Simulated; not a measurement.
Adsorption energy and surface dipole of Cl on the 1x1 (101) (indexed on the two-atom tetragonal cell) surface of TiAl (cut with top plane Al + Ti), one in a 1x1 cell, started at the site 'hollow Al-Ti-Ti over Al at depth 4.7 Å', worked from the runs' numbers; total energies count from the potentials' own zero.

Level of theory: PBE (plane waves to 420 eV, PAW).

Set-up: 9 atoms, 7.1 Å thick at the start under the adsorbate (thin: gaps and levels are the slab's own); mesh 10x6x1; 0.1 eV smearing; dipole correction on; 4 atoms held, the rest relaxed; symmetry of the start imposed; no spin, no spin-orbit, no U, no dispersion correction. At the end it sits in a three-fold hollow, bonded to one Al and two Ti (periodic images of each other). In PBE it is, or lies within 0.03 eV of, the lowest of the starts that converged.

| quantity | value |
|---|---|
| slab with the adsorbate | -13231.021 eV |
| clean slab, same cell and mesh | -12148.936 eV |
| reference, ½ Cl2(g) | -1079.444 eV |
| area of the cell | 13.99 Å² |
| change of the step from the bottom to the top vacuum level | -0.031 eV |

**Question.** What is the adsorption energy against this reference?

**Answer.** E(slab + adsorbate) − E(slab) − E(reference) = -2.64 eV, so in this state the adsorbate is more stable than in the reference, at a coverage of 7.15 a nm².
